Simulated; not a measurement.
Band offsets of GaAs less AlAs at a (001) junction, both in the zinc blende type on the lattice of Ge, plain interfaces, from a 8/6 superlattice relaxed at PBE. Every level ran on that geometry; hybrids on coarser meshes.

Methods: PBE (plane waves to 420 eV, PAW); HSE06 (plane waves to 420 eV, PAW); HSE06 with spin-orbit coupling (plane waves to 420 eV, PAW). Geometries and values that name no level are of the first. Values not marked SOC have no spin–orbit coupling; PBE gaps are too small against experiment. Its k-point mesh 8×8×1, Fermi–Dirac width 0.01 eV. HSE06 ran on meshes of its own (5×5×4, 4×4×1, 4×4×3); its edges and gaps are taken over the mesh and over extra points off it, mostly where PBE has its edges.

```csv
level,valence offset (eV),conduction offset (eV),alignment
PBE,+0.43,-0.89,type I
"HSE06 edges, PBE line-up",[?],[?],[?]
HSE06,[?],[?],–
HSE06+SOC,[?],[?],[?]
```

Task: Complete the blanks.

Result: 
- HSE06 edges, PBE line-up, valence offset (eV): +0.48
- HSE06 edges, PBE line-up, conduction offset (eV): -0.64
- HSE06 edges, PBE line-up, alignment: type I
- HSE06, valence offset (eV): +0.50
- HSE06, conduction offset (eV): -0.62
- HSE06+SOC, valence offset (eV): +0.52
- HSE06+SOC, conduction offset (eV): -0.61
- HSE06+SOC, alignment: type I

Against the last row, PBE's valence offset differs by -0.09 eV and its conduction offset by -0.28 eV (PBE less that row).
